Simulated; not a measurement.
# Carrier properties of HfO2 (Pca2_1)

Here is the system:

```
HfO2
1.0
    5.22809     0.00000     0.00000
    0.00000     5.01733     0.00000
    0.00000     0.00000     5.04155
Hf O
4 8
Direct
  0.03291   0.26756   0.24230
  0.96709   0.73244   0.74230
  0.46709   0.26756   0.74230
  0.53291   0.73244   0.24230
  0.36799   0.07170   0.37993
  0.63201   0.92830   0.87993
  0.13201   0.07170   0.87993
  0.86799   0.92830   0.37993
  0.73399   0.45968   0.49078
  0.26601   0.54032   0.99078
  0.76601   0.45968   0.99078
  0.23399   0.54032   0.49078
```

Computed with r2SCAN, rigid bands (plane waves, PAW, scalar-relativistic). Condition of this run: functional r2SCAN on the same cell. Geometry: cell and atoms relaxed with PBEsol.

```json
{
 "band_gap": "4.97 eV",
 "electron conductivity mass (300 K, dilute)": "3.3 (x), 3.3 (y), 1.36 (z) mₑ",
 "hole conductivity mass (300 K, dilute)": "1.19 (x), 6.7 (y), 2.6 (z) mₑ",
 "effective density of states N_c (300 K)": "4.1e20 cm⁻³",
 "effective density of states N_v (300 K)": "1.2e20 cm⁻³",
 "density_of_states_mass_electrons": "6.4 mₑ",
 "density_of_states_mass_holes": "2.9 mₑ",
 "Seebeck coefficient, n-type 1e19 cm⁻³, 300 K": "-527 μV/K",
 "Seebeck coefficient, p-type 1e19 cm⁻³, 300 K": "439 μV/K"
}
```

Rigid bands; masses and Seebeck coefficients take one relaxation time τ for all states and one kind of carrier; polarons and phonon drag are left out. Spin-orbit coupling is left out; with 5d elements it also splits d-like band edges. Geometry: cell and atoms relaxed with PBEsol.

HfO2 (Pca2_1) is not the form stable at room temperature and pressure; it is a metastable, high-pressure, high- or low-temperature or hypothetical form.
